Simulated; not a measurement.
Worked example: zone-centre phonon calculation of KPdF3 (Pm-3m, 5 atoms in the cell).

Level of theory: LDA (PW92), default PAW files made with PBE (plane waves).

```
KPdF3
1.0
    4.29633     0.00000     0.00000
    0.00000     4.29633     0.00000
    0.00000     0.00000     4.29633
K Pd F
1 1 3
Direct
  0.50000   0.50000   0.50000
  0.00000   0.00000   0.00000
  0.00000   0.50000   0.00000
  0.50000   0.00000   0.00000
  0.00000   0.00000   0.50000
```

Reference input (self-consistent single point, DFT, LDA (PW92), plane waves, default PAW files made with PBE): basis.ecutwfc = 420 eV; kpoints.mp_grid.grid = 8 8 8; hamiltonian.xc = lda; hamiltonian.pseudopotentials = {kind: paw} (the program's default PAW files); scf.occupations.method = gaussian; scf.occupations.width = 0.1 eV. This run's input differs from it in these lines:

Input:
```diff
@@ -14,3 +14,3 @@
 kpoints:
-  mp_grid: { grid: [8, 8, 8] }
+  mp_grid: { grid: [14, 14, 14] }
 hamiltonian:
@@ -20,6 +20,4 @@
   occupations: { method: gaussian, width: 0.1 eV }
-output:
-  forces: true
-  eigenvalues: true
-  stress: true
+phonons:
+  method: dfpt
```

Output, abridged:

```
SCF iter   1: F=—  HF=-10722.783271 eV  |F-HF|=—  |Δ(HF+E_count)|=         —  Δρ=1.79e-2  dr2=1.81e-1  ethr=1.77e-3  ⟨swp⟩=5.6  Hψ=62302  notcnv=0
all-band conjugate gradients solve this SCF's bands
preconditioner: auto → LDOS
SCF iter   2: F=—  HF=-10722.811983 eV  |F-HF|=—  |Δ(HF+E_count)|=   2.87e-2  Δρ=2.28e-2  dr2=2.45e-1  ethr=3.77e-4  ⟨swp⟩=2.3  Hψ=33136  notcnv=0  defer=285
   [... lines left out ...]
SCF iter   6: F=—  HF=-10722.729237 eV  |F-HF|=—  |Δ(HF+E_count)|=   1.81e-6  Δρ=1.56e-5  dr2=1.45e-7  ethr=2.01e-8  ⟨swp⟩=2.0  Hψ=24738  notcnv=0  defer=285
SCF iter   7: F=—  HF=-10722.729237 eV  |F-HF|=—  |Δ(HF+E_count)|=   1.92e-7  Δρ=2.74e-6  dr2=3.57e-9  ethr=3.02e-10  ⟨swp⟩=2.0  Hψ=22740  notcnv=0  defer=282
SCF iter   8: F=—  HF=-10722.729237 eV  |F-HF|=—  |Δ(HF+E_count)|=  6.33e-10  Δρ=3.87e-7  dr2=4.84e-11  ethr=7.44e-12  ⟨swp⟩=2.1  Hψ=26682  notcnv=0  defer=282
SCF iter   9: F=-10722.729237 eV  HF=-10722.729237 eV  |F-HF|=3.64e-12  |Δ(HF+E_count)|=  2.18e-11  Δρ=3.78e-8  dr2=3.76e-13  ethr=1.00e-12  ⟨swp⟩=7.7  Hψ=66333  notcnv=0
SCF 1 converged in 9 iterations: F = -10722.729237 eV  dr2 = 3.76e-13
DFPT response loops at Γ: preconditioner auto → Kerker (q_TF=auto, 2.509 Å⁻¹) (partly filled bands, converged f_vac=0.095) …
the run's response loops start from zero, take more passes and end by a threshold …
Free energy (F): -10722.729237 eV
Internal energy: -10722.722337 eV  (E = F + TS)
E sigma→0 (E₀):  -10722.725787 eV
Entropy (-TS):   -0.006900 eV (-1.380 meV/atom)
Fermi energy:    5.838908 eV
   [... lines left out ...]
  ASR residual: 3.937e-5 → 0.000e0 eV/Å²; symmetrization residual: 7.025e-6 eV/Å²
  ASR residual per site (eV/Å²): 6.22e-6 2.37e-5 3.94e-5 3.94e-5 3.94e-5
  Γ frequencies (cm⁻¹): -16.20 -16.20 -16.20 0.00 0.00 0.00 149.27 149.27 149.27 190.87 190.87 190.87 399.05 399.05 399.05
  non-analytic LO–TO correction: not included (Born effective charges unavailable; polar crystals: no LO–TO splitting at Γ)
```

The run converged in 9 iterations. 

Summary of the result:
| Property | Value |
|---|---|
| Free energy E − TS (on the zero of these files) | -10722.7292 eV |
| Fermi level (on the code's own zero) | 5.84 eV |
| Zone-centre frequencies (cm⁻¹; negative means imaginary) | -16, -16, -16, 0, 0, 0, 149, 149, 149, 191, 191, 191, 399, 399, 399 |

The starting cell comes from a database of computed structures (which also holds hypothetical and non-ambient phases and stackings), without a prior relaxation at this level. Its lattice was rescaled by up to half a per cent. Spin polarisation is off, although octahedral Pd²⁺ (d⁸) is expected to carry a moment from two unpaired electrons. The partly filled bands and the frequencies, the weakly imaginary ones included, therefore belong to a non-magnetic state in an unrelaxed cell, and needn't hold for the magnetic ground state.

Cost on one core of a shared machine: roughly 20 min.
